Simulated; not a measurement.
An input (Kohn–Sham DFT with the PBEsol functional, run with PAW and 420 eV plane waves, scalar-relativistic without spin-orbit coupling):

Input:
```yaml
crystal:
  lattice:
    - [7.1988646149, 0, -5.5870933682]
    - [-3.5994323075, 6.2343996349, 0]
    - [7.1988646149, 0, 5.5870933682]
  atoms:
    - { symbol: Y, position: [0.7092516486, 0.3353153816, 0.4608022272] }
    - { symbol: Y, position: [0.7086687046, 0.8330133254, 0.4585283354] }
    - { symbol: Y, position: [0.9579896931, 0.3316651588, 0.7077976034] }
    - { symbol: Y, position: [0.960349685, 0.8379756672, 0.7124385789] }
    - { symbol: Y, position: [0.2055344991, 0.3263385686, 0.9593207119] }
    - { symbol: Y, position: [0.2097997178, 0.8357057357, 0.9564250933] }
    - { symbol: Y, position: [0.4579254835, 0.3393151862, 0.2093577276] }
    - { symbol: Y, position: [0.4601704527, 0.8303488585, 0.2032114989] }
    - { symbol: Y, position: [0.0363036283, 0.1696337022, 0.2935774817] }
    - { symbol: Y, position: [0.0371174102, 0.6652988842, 0.2929396208] }
    - { symbol: Y, position: [0.2951035602, 0.1651642208, 0.5417421412] }
    - { symbol: Y, position: [0.2940381219, 0.6614376392, 0.5402028467] }
    - { symbol: Y, position: [0.5440668072, 0.1690377298, 0.7877401467] }
    - { symbol: Y, position: [0.5415385481, 0.6668377865, 0.7945873757] }
    - { symbol: Y, position: [0.7902690287, 0.1613826453, 0.044455286] }
    - { symbol: Y, position: [0.7906662729, 0.6619662626, 0.0407999077] }
    - { symbol: Y, position: [-0.0026675968, -0.0039134252, 0.0013338543] }
basis: { ecutwfc: 420, ecutrho_ratio: 4, xc_grid: 2, fft_grid_basis: typed }
kpoints: { mp_grid: { grid: [4, 6, 4] } }
hamiltonian:
  xc: pbesol
  dispersion: none
  pseudopotentials: { kind: paw }
scf: { occupations: { method: fermi_dirac, width: 0.05 }, convergence: { dr2_threshold: 0.0000000017 } }
relax: { f_tol: 0.02, max_steps: 45 }
output: { forces: true, stress: true }
checkpoint: { write: state.ck, write_every: 1000 }
```

Task: Which symmetry and how many k-points will the program report, and about how many plane waves at Γ?

Result: Space group P1 (ITA 1) with 1 operations, k-points 52 of 96, and 9811 plane waves at Γ.

Task: And the final pressure?

Result: 2.52 GPa (compression positive).

In so small a cell the defect repeats every 7 to 9 Å: this is a dense, ordered array of self-interstitials in elemental yttrium, not a dilute defect. The atoms were relaxed with the cell held at the host's size. All final runs are without spin polarisation. The cell was made from Y in the hcp (Mg type) structure (space group P6_3/mmc, No. 194) by this change: Y interstitial (started 2.50 Å from the nearest host atom). The defect cell is not spin-polarised.
